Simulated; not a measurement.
## Worked example: self-consistent single point of SrAlGeH (P3m1, 4 atoms in the cell) in the unnamed code

Method of the run: PBEsol, PAW files made with PBE (plane waves; the unnamed code).

The input file:

Unnamed-code input:
```yaml
# SrAlGeH
crystal:
  lattice:
    - [4.265790, 0.000000, 0.000000]
    - [-2.132895, 3.694283, 0.000000]
    - [0.000000, 0.000000, 4.967270]
  atoms:
    - { symbol: Sr, position: [0.333333, 0.666667, 0.004600] }
    - { symbol: Al, position: [0.000000, 0.000000, 0.458050] }
    - { symbol: Ge, position: [0.666667, 0.333333, 0.561300] }
    - { symbol: H, position: [0.000000, 0.000000, 0.105250] }
kpoints:
  mp_grid: { grid: [5, 5, 4] }
hamiltonian:
  xc: pbesol
  pseudopotentials: { paw: { folder: ./paw }, kind: paw }
scf:
  occupations: { method: fermi_dirac, width: 0.01 }
output:
  forces: true
  eigenvalues: true
  stress: true
```

Output, abridged:

```
WARN the atoms were moved onto the symmetric positions of the space group found under crystal.symmetry.tolerance 1.0e-5 (fractional …
WARN basis.ecutwfc = 420 eV, the default
WARN dft: RAYON_NUM_THREADS=1 ignored (pool sized by the plan → 1); use --threads N
Pseudopotentials: kind: paw
Pseudopotential: Sr, paw, valence charge 10
Pseudopotential: Al, paw, valence charge 3
Pseudopotential: Ge, paw, valence charge 14
Pseudopotential: H, paw, valence charge 1
Crystal: 4 atoms, lattice volume = 78.279 Å³
Basis set: ecut = 420 eV, 1499 PW (Γ), exchange–correlation on 60×60×72 points (8 copies of the dense FFT grid, shifted against one another)
Bands: 18, of which v1, the nominal top of the filled ones, is band 14 counted from 1 (13 counted from 0)
Symmetry: 6 space group operations
Space group: P3m1 (ITA 156), of the structure as read, at distance tolerance 4.3e-5 Å
k-points: 17 of 100 (time reversal used)
PAW frozen core: Sr, regenerated for the run's functional, and the local potential with it
PAW frozen core: Al, regenerated for the run's functional, and the local potential with it
PAW frozen core: Ge, regenerated for the run's functional, and the local potential with it
Initial density: superposition of atomic densities (chi_scale 0.1, normalization cell, long waves kept (reshape's long-wave potential 0.00 eV rms))
Initial wavefunctions: pseudopotential atomic-orbital guess
Eigensolver: davidson
Functional: x = pbesol(κ = 0.804, μ = 0.12345679012345678), c = pbesol(β = 0.046)
SCF iter   1: F=—  HF=-8288.788315 eV  |F-HF|=—  |Δ(HF+E_count)|=         —  Δρ=4.65e-2  dr2=2.12e0  ethr=3.10e-3  ⟨swp⟩=7.9  Hψ=2146  notcnv=0
all-band conjugate gradients solve this SCF's bands
preconditioner: auto → Resta (q_TF=auto, 2.299 Å⁻¹)
SCF iter   2: F=—  HF=-8288.130628 eV  |F-HF|=—  |Δ(HF+E_count)|=   6.58e-1  Δρ=1.98e-2  dr2=3.19e-1  ethr=3.10e-3  ⟨swp⟩=3.1  Hψ=786  notcnv=0
SCF iter   3: F=—  HF=-8288.041761 eV  |F-HF|=—  |Δ(HF+E_count)|=   8.89e-2  Δρ=7.34e-3  dr2=3.64e-2  ethr=1.14e-3  ⟨swp⟩=2.3  Hψ=684  notcnv=0
SCF iter   4: F=—  HF=-8288.034631 eV  |F-HF|=—  |Δ(HF+E_count)|=   7.13e-3  Δρ=2.63e-3  dr2=4.19e-3  ethr=1.30e-4  ⟨swp⟩=2.8  Hψ=662  notcnv=0
SCF iter   5: F=—  HF=-8288.035423 eV  |F-HF|=—  |Δ(HF+E_count)|=   7.92e-4  Δρ=3.76e-4  dr2=8.72e-5  ethr=1.50e-5  ⟨swp⟩=2.1  Hψ=461  notcnv=0
SCF iter   6: F=—  HF=-8288.035421 eV  |F-HF|=—  |Δ(HF+E_count)|=   1.50e-6  Δρ=6.15e-5  dr2=4.02e-6  ethr=3.11e-7  ⟨swp⟩=3.0  Hψ=544  notcnv=0
SCF iter   7: F=—  HF=-8288.035423 eV  |F-HF|=—  |Δ(HF+E_count)|=   1.25e-6  Δρ=1.85e-5  dr2=2.87e-7  ethr=1.44e-8  ⟨swp⟩=2.4  Hψ=439  notcnv=0
SCF iter   8: F=-8288.035423 eV  HF=-8288.035423 eV  |F-HF|=1.38e-9  |Δ(HF+E_count)|=   1.03e-7  Δρ=3.11e-6  dr2=6.41e-9  ethr=3.57e-10  ⟨swp⟩=6.6  Hψ=1642  notcnv=0
SCF 1 converged in 8 iterations: F = -8288.035423 eV  dr2 = 6.41e-9
SCF converged after 8 iterations
Free energy (F): -8288.035423 eV
Harris-Foulkes:  -8288.035423 eV  (|F-HF|=1.38e-9)
Internal energy: -8288.035423 eV  (E = F + TS)
E sigma→0 (E₀):  -8288.035423 eV
Fermi energy:    7.759113 eV
--- Per-component energies (eV) ---
  E_band       = -240.543873
  E_kinetic    = 361.682320
  E_local      = -3112.094694  (includes V_loc(G=0)·N_el)
  E_nonlocal   = 463.752880
  E_hartree    = 1323.665284
  E_xc         = -291.174169
  E_vxc        = -261.603049  (∫ρ·V_xc dr)
  E_paw        = -5070.050151  (= ΣΔE_a)
  E_vpaw       = -339.609342  (= ΣTr[D̂ρ^β])
  E_aug_tail   = -0.000939  (compensation charges beyond the density's cutoff)
  E_ewald      = -1964.887378
  E_core_change = 1.071425  (= ΣΔE_core)
  E_smearing   = -0.000000  (= −TS)
  E_closure    = 0.000000  (closes the sum)
  Σ components = -8288.035423   (vs F -8288.035423, Δ=0.00e0)
--- Forces (eV/Å), atoms counted from 1 ---
  atom   1  Sr    -0.00000000    -0.00000000    -0.05667318
  atom   2  Al     0.00000000     0.00000000     0.08147040
  atom   3  Ge     0.00000000    -0.00000000    -0.00288980
  atom   4  H     -0.00000000    -0.00000000    -0.02192940
  max |Σ_I F_I| component: 2.20e-5 eV/Å
--- Stress (GPa, compression-positive) ---
       -1.875303       0.000000      -0.000000
       -0.000000      -1.875303       0.000000
       -0.000000       0.000000      -2.052419
  P = ⅓ Tr σ = -1.9343 GPa (-19.343 kbar)
  The stress holds the Pulay correction. Without it, at fixed plane waves, as pw.x and ABINIT print it: P = -1.9633 GPa
--- Band table (eV; the first three rows and the last of 17) ---
  k-point 0: bands = ["-27.6496", "-16.1350", "-16.1350", "-16.0954", "-16.0954", "-16.0929", "-9.7783", "-9.6168", "-9.6168", "-2.3831", "2.8136", "6.0043", "6.8505", "6.8505", "8.7233", "10.5563", "10.5563", "11.8382"]
  k-point 1: bands = ["-27.6492", "-16.1350", "-16.1350", "-16.0955", "-16.0955", "-16.0927", "-9.8093", "-9.6153", "-9.6153", "-2.1266", "2.0861", "6.6789", "7.0317", "7.0317", "8.9668", "9.7509", "9.7509", "10.9507"]
  k-point 2: bands = ["-27.6488", "-16.1350", "-16.1350", "-16.0957", "-16.0957", "-16.0925", "-9.8397", "-9.6137", "-9.6137", "-1.8122", "1.4283", "7.2599", "7.2599", "7.4129", "8.8737", "9.3273", "9.3273", "10.2210"]
  k-point 16: bands = ["-27.6362", "-16.1346", "-16.1321", "-16.0968", "-16.0960", "-16.0899", "-9.8065", "-9.7715", "-9.7051", "-0.5504", "1.5404", "3.5322", "4.8334", "6.0815", "9.9145", "10.4322", "12.1360", "12.2666"]
```

The run converged in 8 iterations.

The starting cell comes from a database of computed structures (which also holds hypothetical and non-ambient phases and stackings), without a prior relaxation at this level. The unnamed code's pressure includes its estimate of the finite-basis (Pulay) stress.
